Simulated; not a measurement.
# A computed series for Rh: element substitutions

Base system: Rh in the fcc (Cu type) structure (space group Fm-3m, No. 225; a = 3.780 Å).

Each row replaces one element on all its sites; cell and atoms are relaxed.

Method: PBEsol (plane waves to 420 eV, PAW, without spin-orbit coupling).

```
change       density  shortest interatomic distance
-------  -----------  -----------------------------
base     12.66 g/cm³                        2.673 Å
Rh → Co   (withheld)                     (withheld)
Rh → As   6.75 g/cm³                     (withheld)
Rh → Pd  12.14 g/cm³                        2.741 Å
Rh → I    6.63 g/cm³                     (withheld)
```

Problem. Complete the table.

Solution. 
- Rh → Co, density: 9.39 g/cm³
- Rh → Co, shortest interatomic distance: 2.451 Å
- Rh → As, shortest interatomic distance: 2.964 Å
- Rh → I, shortest interatomic distance: 3.556 Å

Co was run ferromagnetic; other magnetic orders were not ruled out. Swap products start from the parent's structure and symmetry; they can be hypothetical, and stability was not tested. Run without spin polarisation: Rh, As, Pd and I.

The program is a code for electronic structure.
